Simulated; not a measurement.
## Ca interstitial (CaS (Fm-3m) host)

All values below come from PBE, PAW (plane waves to 420 eV). Cell: 64 sites, 2×2×2 repeats of a cell of 8 atoms; final energies on a 2×2×2 shifted mesh. Site at the start: void with 4Ca4S nearest. Charged cells carry a point-charge image correction with potential alignment at far atoms. Dielectric constants: PBE linear response of the host. Host gap at this level: 2.38 eV. These values are not converged in cell size to better than tenths of an eV. Levels are measured in PBE's own, too narrow, gap. Spin–orbit coupling is left out. Each state is the lowest found from its start.

Formation energies E_f are given with the Fermi level at the valence-band maximum. Chemical conditions: Ca-rich (Δμ(Ca) = 0.00 eV; only phases computed here count, gases as isolated molecules at 0 K); S-rich (Δμ(Ca) = -4.35 eV; only phases computed here count, gases as isolated molecules at 0 K). Reference phases: Ca: fcc Ca.

The name describes the start; the neighbours show where the atoms ended.

Charges with a result: +2, +1, 0, −1. Others weren't obtained, and one of them could lie lower, also by skipping a charge.

| charge | moment (μB) | point group | largest move off a lattice site (Å) | neighbours of the last Ca atom of the defect at the end (Å) | image correction with alignment (eV) | E_f, Ca-rich (eV) | E_f, S-rich (eV) |
|---|---|---|---|---|---|---|---|
| +2 | not spin-polarised | Td | 0.47 | S 2.53, S 2.53, S 2.53, S 2.53 | 1.02 | -0.31 | 4.04 |
| +1* | 1.0 | – | 0.46 | S 2.53, S 2.53, S 2.54, S 2.54 | – | – | – |
| 0* | not spin-polarised | – | 0.43 | S 2.54, S 2.54, S 2.54, S 2.54 | – | – | – |
| −1* | 1.0 | – | 0.42 | S 2.55, S 2.55, S 2.55, S 2.55 | – | – | – |

* At this level the carrier isn't localised at the defect: at charge +1 electrons occupy the conduction band; at charge 0 electrons occupy the conduction band; at charge −1 electrons occupy the conduction band. Such a state is shallow or no state of the defect, and this cell gives it no level.

Point groups are those of the whole cell at tolerances of 0.03 and 0.1 Å ("near" where only the looser one holds); none is given for unsettled states.
